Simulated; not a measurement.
Consider TiC in the rock salt structure (space group Fm-3m, No. 225; a = 4.333 Å; relaxed with 0.1 eV smearing). Axes: x, y, z lie along the cube axes.

Calculations: PBE (PAW, spin-orbit coupling left out).

For the base:

* **Shortest interatomic distance**: 2.167 Å

Modification: tensile biaxial strain of 1.50 % in the plane normal to [001], as in epitaxy on a mismatched substrate; the out-of-plane cell vector and the atoms relax.

Problem. How does this affect the in-plane stress, shortest interatomic distance and ratio −ε⊥/ε∥?

Solution. The mean in-plane stress (compression positive) amounts to -7.9 GPa; the shortest interatomic distance drops by 0.015 Å to 2.152 Å; the ratio −ε⊥/ε∥ comes out as 0.46.

No phonon test of stability was made. The final runs are not spin-polarised.
